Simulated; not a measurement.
Reference: SnO$_{2}$ (P4_2/mnm), PBE, rigid bands (plane waves, PAW, scalar-relativistic); axes and stresses refer to this cell.

```yaml
crystal:
  lattice:
    - [4.76912, 0.00000, 0.00000]
    - [0.00000, 4.76912, 0.00000]
    - [0.00000, 0.00000, 3.21204]
  atoms:
    - { symbol: Sn, position: [0.00000, 0.00000, 0.00000] }
    - { symbol: Sn, position: [0.50000, 0.50000, 0.50000] }
    - { symbol: O, position: [0.30627, 0.30627, 0.00000] }
    - { symbol: O, position: [0.69373, 0.69373, 0.00000] }
    - { symbol: O, position: [0.80627, 0.19373, 0.50000] }
    - { symbol: O, position: [0.19373, 0.80627, 0.50000] }
```

The hole conductivity mass is 1.60 mₑ, the Seebeck coefficient, p-type 1e19 cm⁻³ is 350 μV/K and the band gap is 1.02 eV.

After one change the values are hole conductivity mass 1.54 mₑ; Seebeck coefficient, p-type 1e19 cm⁻³ 345 μV/K; band gap 1.43 eV. What was changed between the two runs?
(A) hydrostatic pressure of -4 GPa (compression positive)
(B) biaxial stress in the c plane of 4 GPa (compression positive)
(C) biaxial stress in the c plane of -4 GPa (compression positive)
(D) hydrostatic pressure of 8 GPa (compression positive)

D, hydrostatic pressure of 8 GPa (compression positive)

Masses are for dilute carriers at 300 K, harmonic means over directions unless an axis is named. Seebeck coefficients are for the stated density at 300 K, with one relaxation time for all states and whether or not that doping can be reached. Spin-orbit coupling is left out unless a row names it. Cells and atoms were relaxed with PBEsol, and the bands are PBE on those structures. Stresses and pressures are the targets of the PBEsol relaxation.  The structure type is held under load, also where the real crystal would transform.
